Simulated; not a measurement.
**Point defect Re on the W site in monolayer 1H WS2**

All values below come from PBE, PAW (plane waves to 420 eV). Details: 48-site cell; 3×3×1 Γ-centred k-points; start: the W site; no spin–orbit coupling; finite-size errors of tenths of an eV.

Neighbours after relaxation, in Å: of the Re atom: S 2.37, S 2.37, S 2.42, S 2.42, S 2.42, S 2.42.

```json
[
 {"charge": "0", "moment (μB)": "1.0", "point group": "C2v", "largest move off a lattice site (Å)": "0.14"}
]
```

Point groups are those of the whole cell at tolerances of 0.03 and 0.1 Å ("near" where only the looser one holds); none is given for unsettled states.

All states together cost very roughly 3 core-hours.
